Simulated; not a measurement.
**ZrO2: alloy series**

The parent structure is ZrO2 in the fluorite structure (space group Fm-3m, No. 225).

```xyz
3
Lattice="0.0000 2.5579 2.5579 2.5579 0.0000 2.5579 2.5579 2.5579 0.0000" Properties=species:S:1:pos:R:3 pbc="T T T"
Zr     0.0000     0.0000     0.0000
O      1.2790     1.2790     1.2790
O      3.8369     3.8369     3.8369
```

The other end (x = 1) is HfO$_{2}$ in the fluorite structure (space group Fm-3m, No. 225): 11.04 Å³/atom, gap 3.75 eV; this end may not be an ambient phase.

Hf replaces a fraction x of Zr; each row is one arrangement (x, atoms in the cell, starting space group or random), fully relaxed.

Method: PBE, PAW, 420 eV (scalar-relativistic without spin-orbit coupling).

| case | shortest interatomic distance | density | band gap |
|---|---|---|---|
| base | 2.215 Å | 6.11 g/cm³ | 3.32 eV |
| x(Hf) = 0.25, 12 atoms, Pmmm | 2.206 Å | 7.21 g/cm³ | 3.33 eV |
| x(Hf) = 0.333, 9 atoms, I4/mmm | 2.209 Å | 7.58 g/cm³ | 3.36 eV |
| x(Hf) = 0.5, 12 atoms, P4/nmm | 2.208 Å | 8.32 g/cm³ | 3.41 eV |
| x(Hf) = 0.5, 12 atoms, I4_1/amd | 2.208 Å | 8.32 g/cm³ | 3.46 eV |
| x(Hf) = 0.5, 12 atoms, Pmmn | 2.206 Å | 8.32 g/cm³ | 3.41 eV |
| x(Hf) = 0.667, 9 atoms, P-3m1 | 2.204 Å | 9.06 g/cm³ | 3.50 eV |
| x(Hf) = 0.75, 12 atoms, Cmmm | 2.205 Å | 9.44 g/cm³ | 3.42 eV |
| x(Hf) = 0.75, 12 atoms, Pmmm | 2.206 Å | 9.44 g/cm³ | 3.40 eV |
| x(Hf) = 0.75, 12 atoms, Pm-3m | 2.208 Å | 9.44 g/cm³ | 3.39 eV |

Each cell is one ordered arrangement of few atoms, which overstates ordering effects compared with a random alloy. Spin-orbit coupling, missing from the scalar runs, can matter with Hf. Whether these cells are dynamically stable was not tested. This is not the structure that ZrO2 has at room temperature and ambient pressure. This is not the structure that HfO2 has at room temperature and ambient pressure.
